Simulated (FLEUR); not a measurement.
## A short convergence ladder for bcc Cr (2 atoms in the cell, one moved off its site, which lowers the symmetry to P4/nmm)

```yaml
crystal:
  lattice:
    - [2.87136, 0.00000, 0.00000]
    - [0.00000, 2.87136, 0.00000]
    - [0.00000, 0.00000, 2.87136]
  atoms:
    - { symbol: Cr, position: [0.00000, 0.00000, 0.01741], spin: 1.5 }
    - { symbol: Cr, position: [0.50000, 0.50000, 0.50000], spin: -1.5 }
```
(The spins are starting values, not results.)

Base method: PBE, all-electron FLAPW (FLEUR), scalar-relativistic valence in FLEUR.

Base settings: Kmax = 3.6 1/bohr; GmaxXC = 14.4 1/bohr; xcFunctional = pbe; jspins = 2; l_soc = F; mode = hist; fermiSmearingEnergy = 0.00367493 Htr; mesh (inpgen div1-3) = 4 4 4; inpgen gamma flag = true; Gmax = 14.4 1/bohr.

Core times come from one kind of shared machine, to one figure; runs under 30 s give none. Here they scatter by up to a factor of 2 with no steady trend, so they do not show what a higher cutoff costs.

**The basis cutoff**

Moved along: Gmax, GmaxXC.

The second cell is the first with its lattice scaled by 0.98.

The mesh stays at the base's, so the ladder's end is converged at best in this setting alone.

Only quantities that move along the ladder and can be compared are tabulated.

The magnetic state is not the same in all runs (site moments differ, or a search went on to a lower state), so steps between rows are not convergence errors alone.

| Kmax | free energy less the last step's (meV/atom) | energy of the compressed cell less the first (meV/atom) | largest difference of a force vector from the last step's (eV/Å) | core time / last (rough) |
|---|---|---|---|---|
| 2.13 1/bohr | 17986.14 | -405.41 | 4.478 | 1 |
| 2.41 1/bohr | 10391.33 | -485.37 | 3.451 | 1 |
| 2.67 1/bohr | 4929.11 | -137.13 | 1.618 | 0.9 |
| 3.01 1/bohr | 1118.80 | 69.19 | 0.076 | 1 |
| 3.42 1/bohr | 124.10 | -22.26 | 0.012 | 2 |
| 3.6 1/bohr | 0.00 | 8.95 | 0.000 | 1 |

Coarsest Kmax that holds the forces within 0.02 eV/Å: not settled: the last two steps still differ by 0.012 eV/Å, over half the tolerance, so the ladder does not show it.

Coarsest Kmax that holds the free energy within 5 meV/atom: not settled: the last two steps still differ by 120 meV/atom, over half the tolerance, so the ladder does not show it.

Coarsest Kmax that holds the energy of the compressed cell less the first within 2 meV/atom: not settled: the last two steps still differ by 31 meV/atom, over half the tolerance, so the ladder does not show it.

On the base run: the starting cell has typed, rounded lattice constants, without a prior relaxation at this level. Its lattice was rescaled by up to half a per cent. One atom was moved a little off its site on purpose. The starting moments vanished: the run ended non-magnetic, which need not be the lowest state. Values depend on the basis (sphere radii, cutoffs, local orbitals), which need not be converged.

Left out of this page: 1 run of the series failed or unconverged.
